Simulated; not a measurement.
A structure of (Al,Ga)N alloy cell Al3GaN4 (zinc blende start) off equilibrium:

```xyz
32
Lattice="-4.4367 4.4367 4.4367 4.4368 -4.4367 4.4368 4.4367 4.4367 -4.4367" Properties=species:S:1:pos:R:3 pbc="T T T"
Al     4.4469     2.2263    -2.2168
Al     4.4537    -0.0039     0.0058
Al     4.4354    -2.2145     2.2170
Al     2.2123     4.4400    -2.2233
Ga    -0.0197     0.0052     0.0069
Ga     2.2201     2.2309     0.0017
Al     2.2242    -0.0039     2.2354
Al     4.4263     2.1983     2.2079
Al     2.2090    -2.2183     4.4340
Al    -0.0049     4.4400    -0.0061
Al     0.0015     2.2263     2.2285
Al     2.2125     4.4333     2.2247
Al     0.0064    -0.0034     4.4309
Al     2.2157     2.2184     4.4273
Ga    -2.2114     4.4420     2.1986
Ga    -2.2069     2.2056     4.4482
N      1.1130    -1.1095     3.3310
N      5.5519     1.1112     1.1053
N      1.0838     3.3579    -1.1346
N     -1.0840     1.0772     3.2997
N      1.1158     1.1064     1.1636
N      3.3548     3.3610     1.1364
N      3.3236     1.1112     3.3335
N     -3.3530     3.2979     3.3021
N     -1.0817     3.2937     1.0745
N      1.0813     5.5139     1.1344
N      1.1127     3.3272     3.3314
N      3.2942    -3.2962     3.2995
N      1.0811     1.1406     5.5125
N      3.2928     3.2937    -3.3001
N      3.3820     1.1064    -1.1025
N      3.3517    -1.0744     1.1333
```

All values below come from PBE (plane waves to 420 eV, PAW). Scalar-relativistic, without spin–orbit coupling. Its k-point mesh 3×3×3, Fermi–Dirac width 0.01 eV.

Question: What forces act on the atoms (eV/Å, in the order given), and what is the pressure?

Answer: 
| atom | Fx | Fy | Fz |
|---|---|---|---|
| Al1 | -0.055 | -0.097 | 0.042 |
| Al2 | 0.030 | 0.034 | 0.015 |
| Al3 | -0.056 | 0.103 | -0.056 |
| Al4 | 0.011 | -0.037 | -0.032 |
| Ga5 | 0.032 | -0.057 | -0.015 |
| Ga6 | 0.042 | -0.005 | 0.042 |
| Al7 | 0.015 | 0.034 | 0.030 |
| Al8 | 0.032 | 0.089 | 0.032 |
| Al9 | 0.040 | 0.001 | -0.031 |
| Al10 | -0.032 | -0.037 | 0.011 |
| Al11 | 0.042 | -0.097 | -0.055 |
| Al12 | -0.002 | 0.030 | -0.015 |
| Al13 | -0.015 | 0.030 | -0.002 |
| Al14 | -0.031 | 0.001 | 0.040 |
| Ga15 | -0.015 | -0.057 | 0.032 |
| Ga16 | -0.051 | 0.018 | -0.051 |
| N17 | -0.031 | 0.009 | -0.033 |
| N18 | -0.030 | -0.002 | 0.031 |
| N19 | -0.081 | 0.021 | -0.081 |
| N20 | 0.094 | -0.048 | -0.086 |
| N21 | -0.047 | 0.020 | 0.113 |
| N22 | 0.104 | 0.066 | 0.104 |
| N23 | 0.031 | -0.002 | -0.030 |
| N24 | -0.051 | -0.019 | -0.051 |
| N25 | 0.108 | -0.066 | -0.046 |
| N26 | -0.086 | -0.048 | 0.094 |
| N27 | -0.033 | 0.009 | -0.031 |
| N28 | -0.017 | 0.063 | -0.089 |
| N29 | -0.089 | 0.063 | -0.017 |
| N30 | -0.046 | -0.066 | 0.108 |
| N31 | 0.113 | 0.020 | -0.047 |
| N32 | 0.075 | 0.026 | 0.075 |

Pressure: 0.26 GPa.
